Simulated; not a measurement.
We consider CaTiO₃ (Pnma, No. 62), described by r²SCAN (plane waves, PAW).

Run with plane-wave cutoff 560 eV, 6×6×6 k mesh, Fermi–Dirac smearing 0.01 eV, no spin polarisation, scalar-relativistic PAW data made under PBE.

Energies at three volumes about the minimum:

```csv
V (Å³/atom),E − E_lowest (meV/atom)
10.918,2.74
11.141,0.00
11.364,2.57
```

### Question
Fit a parabola by hand: where is the minimum, and what is the bulk modulus?

### Answer
Slopes: (0.00 − 2.74)/(11.141 − 10.918) = -12.287 and (2.57 − 0.00)/(11.364 − 11.141) = 11.525 meV/Å³. Curvature E″ = 2 × (11.525 − (-12.287))/(11.364 − 10.918) = 106.780 meV/Å⁶. From the middle of the first interval, the slope vanishes at V0 = 11.0295 − (-12.287)/106.780 = 11.145 Å³/atom. B = V0 E″ = 11.145 × 106.780 meV/Å³ × 0.1602 GPa per meV/Å³ = 191 GPa. The full Birch–Murnaghan fit to all volumes gives V0 = 11.140 Å³/atom and B0 = 191 GPa.

Shape and atoms are relaxed at each volume.

Note: the relaxation could not lower the start's symmetry, so the cell can be a saddle point above a distorted one; the bulk modulus comes from volumes at which shape and atoms were relaxed.
